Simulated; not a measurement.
Worked sum: energy of ferromagnetic over antiferromagnetic NiO

Consider the energy of ferromagnetic rock-salt NiO (A) over antiferromagnetic NiO (B), whose lattice is only slightly distorted from rock salt. The value is E(A) − E(B), in meV per atom.

A: NiO (rock salt, Fm-3m), 2 atoms in the cell; metallic (partly filled levels) with PBE; spin state with PBE: net moment 1.8 μB a cell.
```
CELL_PARAMETERS angstrom
      0.00000     2.10790     2.10790
      2.10790     0.00000     2.10790
      2.10790     2.10790     0.00000
ATOMIC_POSITIONS crystal
  Ni 0.00000 0.00000 0.00000
  O  0.50000 0.50000 0.50000
```

B: NiO (distorted rock salt, R-3m), 4 atoms in the cell; spin state with PBE: moments up on 1 and down on 1 atoms, net moment 0.0 μB a cell.
```yaml
crystal:
  lattice:
    - [-1.48544, 2.57286, 0.00000]
    - [-2.97088, 0.00000, 0.00000]
    - [-1.48544, 0.85762, 4.81947]
  atoms:
    - { symbol: Ni, position: [0.00000, 0.00000, 0.00000] }
    - { symbol: O, position: [0.25000, 0.25000, 0.25000] }
    - { symbol: Ni, position: [0.50000, 0.50000, 0.50000] }
    - { symbol: O, position: [0.75000, 0.75000, 0.75000] }
```
Directions of the spins, in the order of the atoms (0 for none): + 0 - 0.

Method: PAW, neutral cells at 0 K with nuclei at rest, on structures from PBE. The program runs with its default PAW set. A dispersion term (D3(BJ), or D4 for r2SCAN) was computed beside these levels and is taken off wherever the name lacks it. The d electrons get no Hubbard U. Spin states are those reached from the starting moments, not proven ground states. Where moments are parallel, another order may lie lower. No phonons were computed, so the higher form may be unstable once its symmetry is let go. The two cells have nearly the same crystal structure but different spin orders, so the difference is nearly all magnetic and isn't that between two polymorphs.

Total energies of the cells in eV, at zero smearing width. They compare only within one column; the weights balance every element.

| cell | atoms | weight | PBE |
|---|---|---|---|
| A: NiO (rock salt) | 2 | +2 | -6405.67725 |
| B: NiO (distorted rock salt) | 4 | −1 | -12811.88098 |

PBE: 2 × (-6405.67725) − (-12811.88098) = 0.526 eV; dividing by 4 atoms gives 132 meV/atom.
